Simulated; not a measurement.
Base system: Au in the fcc (Cu type) structure (space group Fm-3m, No. 225; relaxed with 0.1 eV smearing).

```
CELL_PARAMETERS angstrom
      0.00000     2.07897     2.07897
      2.07897     0.00000     2.07897
      2.07897     2.07897     0.00000
ATOMIC_POSITIONS crystal
  Au 0.00000 0.00000 0.00000
```

Cartesian axes are those of the cell as printed.

Level of theory: PBE, no spin-orbit coupling, earlier PAW set.

Before the change:

| Property | Result |
|---|---|
| Shortest interatomic distance | 2.940 Å |

Now apply this change: uniaxial stress, 8 GPa tension along z; all other stress components relax to zero.

Question: Predict the new strain response, energy relative to the base and shortest interatomic distance.

Answer: The strain response (xx, yy, zz) amounts to (−4.95, −4.95, +15.17) %; the energy goes up by 58 meV/atom; the shortest interatomic distance falls by 0.145 Å (2.940 Å → 2.795 Å).

Stability under load was not tested beyond the relaxation. Under uniaxial stress, 8 GPa tension along z the cell changed shape so far that it is another structure.
